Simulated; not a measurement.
Time series of an NVE run of WSi2 (C11b type), cell Si36W18, begun in the crystal structure [in the run: it stayed crystalline; density 9.64 g/cm³, volume +2 % from the start crystal's]. The numbers are results of PBE (plane waves, PAW), not measurements. Free energies are counted from the first row's. On the run's last frame a denser k-mesh moved the forces by 0.047 eV/Å rms, the static pressure by 0.10 GPa and the free energy by 3 meV/atom, which is about how far such values are converged.

```csv
t (fs),F − F0 (eV),E_kin (eV),P (GPa)
0.0,0.000,2.193,0.02
114.0,0.021,2.171,0.00
228.0,0.132,2.061,-0.04
342.0,0.339,1.854,0.18
456.0,-0.004,2.197,-0.18
570.0,-0.185,2.377,-0.06
684.0,0.088,2.104,-0.03
798.0,0.184,2.009,0.11
912.0,-0.107,2.299,-0.16
1026.0,0.077,2.115,0.00
1140.0,0.248,1.945,0.09
1254.0,-0.193,2.384,-0.21
1368.0,0.067,2.126,0.07
1482.0,-0.016,2.208,-0.06
1596.0,0.290,1.903,0.11
1710.0,0.050,2.142,-0.01
1824.0,0.013,2.179,-0.10
1938.0,0.380,1.814,0.23
2052.0,-0.174,2.365,-0.23
2166.0,0.065,2.128,0.01
2280.0,0.057,2.135,0.05
2394.0,-0.017,2.209,-0.07
2508.0,0.186,2.006,0.13
2622.0,-0.018,2.210,-0.12
2736.0,0.060,2.132,0.15
2850.0,-0.020,2.211,-0.12
2964.0,0.318,1.875,0.10
3078.0,0.080,2.111,0.01
3192.0,-0.023,2.215,-0.08
3306.0,-0.030,2.222,-0.02
3420.0,0.000,2.192,-0.10
3534.0,0.341,1.853,0.20
3648.0,-0.073,2.264,-0.06
3762.0,0.044,2.148,-0.04
3876.0,0.063,2.129,-0.01
3990.0,-0.148,2.339,-0.11
4104.0,0.311,1.882,0.14
4218.0,0.391,1.801,0.32
4332.0,0.027,2.164,-0.21
4446.0,-0.050,2.242,0.10
4560.0,-0.034,2.226,-0.12
4674.0,0.239,1.953,0.17
4788.0,0.150,2.042,-0.04
4902.0,0.187,2.005,0.14
5016.0,0.246,1.946,-0.09
5130.0,0.269,1.922,0.21
5244.0,0.317,1.876,0.03
5358.0,0.010,2.182,0.16
5472.0,0.157,2.035,-0.13
5586.0,0.279,1.913,0.21
5700.0,0.347,1.846,0.02
5814.0,0.036,2.156,0.17
5928.0,0.058,2.133,-0.20
6042.0,0.068,2.124,0.21
6156.0,-0.096,2.287,-0.19
6270.0,-0.032,2.223,0.01
6384.0,0.023,2.168,-0.07
6498.0,0.348,1.845,0.23
6612.0,-0.159,2.351,-0.25
6726.0,-0.185,2.376,0.06
6840.0,0.067,2.125,-0.08
6954.0,0.012,2.180,0.13
7068.0,-0.032,2.222,-0.02
7182.0,-0.283,2.473,-0.24
7296.0,-0.127,2.319,-0.14
7410.0,0.129,2.063,0.08
7524.0,0.156,2.036,0.02
7638.0,-0.158,2.349,-0.03
```

Problem. Estimate the mean temperature and pressure of the run and judge its energy conservation.

Solution. With 3N − 3 = 159 degrees of freedom, T = 2⟨E_kin⟩/((3N − 3)k_B) = 311 K over all steps; mean pressure 0.00 GPa; F + E_kin drifts by 0.00 meV/atom per ps, negligible against the kinetic energy of 40 meV/atom.
